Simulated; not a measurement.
Starting structure for SiH3 on the 1x1 (110) surface of bcc W, one in a 2x2 cell, started at the site 'top W'.

```yaml
crystal:
  lattice:
    - [5.51535, 0.00000, 0.00000]
    - [-1.83845, 5.19992, 0.00000]
    - [0.00000, 0.00000, 26.00000]
  atoms:
    - { symbol: W, position: [0.25000, 0.25000, 0.37289] }
    - { symbol: W, position: [0.25000, 0.75000, 0.37289] }
    - { symbol: W, position: [0.75000, 0.25000, 0.37289] }
    - { symbol: W, position: [0.75000, 0.75000, 0.37289] }
    - { symbol: W, position: [0.00000, 0.00000, 0.45653] }
    - { symbol: W, position: [0.00000, 0.50000, 0.45653] }
    - { symbol: W, position: [0.50000, 0.00000, 0.45653] }
    - { symbol: W, position: [0.50000, 0.50000, 0.45653] }
    - { symbol: W, position: [0.25000, 0.25000, 0.54347] }
    - { symbol: W, position: [0.25000, 0.75000, 0.54347] }
    - { symbol: W, position: [0.75000, 0.25000, 0.54347] }
    - { symbol: W, position: [0.75000, 0.75000, 0.54347] }
    - { symbol: W, position: [0.00000, 0.00000, 0.62711] }
    - { symbol: W, position: [0.00000, 0.50000, 0.62711] }
    - { symbol: W, position: [0.50000, 0.00000, 0.62711] }
    - { symbol: W, position: [0.50000, 0.50000, 0.62711] }
    - { symbol: Si, position: [0.50000, 0.50000, 0.73403] }
    - { symbol: H, position: [0.75384, 0.50000, 0.75326] }
    - { symbol: H, position: [0.45080, 0.73316, 0.75326] }
    - { symbol: H, position: [0.29536, 0.26684, 0.75326] }
```

The numbers are results of PBE (plane waves to 420 eV, PAW), not measurements.

Set-up: 20 atoms, 6.6 Å thick at the start under the adsorbate (thin: gaps and levels are the slab's own); mesh 6x6x1; 0.1 eV smearing; dipole correction on; 8 atoms held, the rest relaxed; no symmetry held; spin-polarised, no spin-orbit, no U, no dispersion correction. Held atoms (counted from 1): 1, 2, 3, 4, 5, 6, 7, 8.

Q: Which atoms move most when this structure relaxes, how far, and what energy is gained?

A: the energy falls by 2.04 eV. The run ends with a moment of 0.0 μB a cell. At the end it is bonded to 3 W. In PBE it is, or lies within 0.03 eV of, the lowest of the starts that converged. Moves over a fifth of the largest (Å, atoms counted from 1):

| atom | Δx | Δy | Δz |
|---|---|---|---|
| H19 | 2.28 | -2.33 | 0.13 |
| H20 | 1.82 | -1.58 | -1.43 |
| H18 | 1.61 | -0.13 | -1.42 |
| Si17 | 1.51 | -1.07 | -0.86 |

Path of the relaxation:

```csv
step,E − E_final (eV),largest force component (eV/Å)
1,2.045,1.304
6,1.856,0.145
11,1.455,0.378
15,0.964,0.449
20,0.794,0.169
24,0.498,0.361
29,0.029,0.180
33,0.000,0.028
```
